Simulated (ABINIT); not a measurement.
Sensitivity of a calculation on CsZn₄As₃ (P4/mmm, 8 atoms in the cell) to its settings

```
CELL_PARAMETERS angstrom
      4.17487     0.00000     0.00000
      0.00000     4.17487     0.00000
      0.00000     0.00000    10.67217
ATOMIC_POSITIONS crystal
  Cs 0.00000 0.00000 0.50000
  Zn 0.50000 0.00000 0.84622
  Zn 0.50000 0.00000 0.15378
  Zn 0.00000 0.50000 0.84622
  Zn 0.00000 0.50000 0.15378
  As 0.50000 0.50000 0.71893
  As 0.50000 0.50000 0.28107
  As 0.00000 0.00000 0.00000
```

Base run A: ABINIT with LDA (PW92), PAW (JTH v2.0 LDA PAW), self-consistent single point.

Its settings: pseudos = [Cs.LDA_PW-JTH.xml, Zn.LDA_PW-JTH.xml, As.LDA_PW-JTH.xml]; ecut = 30 Ha; pawecutdg = 60 Ha; pawxcdev = 0; ixc = 7; occopt = 3; tsmear = 0.00367493 Ha; ngkpt = 6 6 2; nshiftk = 1; shiftk = 0.5 0.5 0.5; potentials = JTH v2.0 LDA PAW; nband = 64; kptopt = 1; nstep = 80; toldfe = 1e-09 Ha.

The starting cell comes from a database of computed structures (which also holds hypothetical and non-ambient phases and stackings), without a prior relaxation at this level. In the base run, with a pressure of about -3 GPa the cell is away from its equilibrium volume at this level. The shifted mesh does not hold Γ, so a gap read on it misses any band edge there.

ΔF is the free energy per atom less that of run A. A dash stands where there is no value to compare (another energy zero or no entropy term, no result, no spin, no clean gap, or a mesh too coarse for one). Total energies depend on the potentials, the functional and any Hubbard or dispersion term, so they are compared only between runs that share all of them.

These are the values that this program gave, and no reference: the one-centre exchange-correlation terms are computed in full on an angular mesh (pawxcdev = 0), except in run I, which uses a truncated expansion.

Run A gave: pressure (GPa) -3.40; largest force (eV/Å) 0.171; gap on the mesh (eV) 0.724; k-points 6.

Runs:
- B: ecut: 30 Ha → 15 Ha; pawecutdg: 60 Ha → 30 Ha
- C: lattice scaled by 1.03
- D: ngkpt: 6 6 2 → 4 4 2
- E: ngkpt: 6 6 2 → 3 3 2
- F: pawecutdg: 60 Ha → 45 Ha
- G: ecutsm: default → 0.1 Ha
- H: pseudos: [Cs.LDA_PW-JTH.xml, Zn.LDA_PW-JTH.xml, As.LDA_PW-JTH.xml] → [Cs.GGA_PBE-JTH.xml, Zn.GGA_PBE-JTH.xml, As.GGA_PBE-JTH.xml]; ixc: 7 → 23; potentials: JTH v2.0 LDA PAW → JTH v2.0 PBE PAW [Wu-Cohen GGA]
- I: pawxcdev: 0 → 2
- J: wfoptalg: default → 0

Problem. What does run C change against A?

Solution. The free energy rises by 69.0 meV/atom, the pressure goes from -3.40 to -6.68 GPa, the largest force goes from 0.171 to 0.744 eV/Å and the gap on the mesh goes from 0.724 to 0.657 eV.

Problem. What does run D change against A?

Solution. The free energy goes down by 22.4 meV/atom, the pressure goes from -3.40 to -3.50 GPa, the largest force goes from 0.171 to 0.155 eV/Å and the gap on the mesh goes from 0.724 to 1.589 eV. The jump in the gap comes from which k-points are sampled, not from a change in the material's bands.

Problem. What does run B change against A?

Solution. The free energy goes up by 38.5 meV/atom, the pressure goes from -3.40 to -3.68 GPa, the largest force stays at 0.171 eV/Å and the gap on the mesh hardly changes (0.724 to 0.717 eV).

```csv
run,ΔF (meV/atom),pressure (GPa),largest force (eV/Å),gap on the mesh (eV),k-points
A,0.00,-3.40,0.171,0.724,6
B,38.5,-3.68,0.171,0.717,6
C,69.0,-6.68,0.744,0.657,6
D,-22.4,-3.50,0.155,1.589,3
E,-64.6,-3.72,0.121,1.328,3
F,-0.04,-3.40,0.170,0.725,6
G,0.02,-3.34,0.172,0.724,6
H,–,-1.15,0.077,0.779,6
I,0.00,-3.40,0.171,0.724,6
J,0.00,-3.40,0.171,0.724,6
```
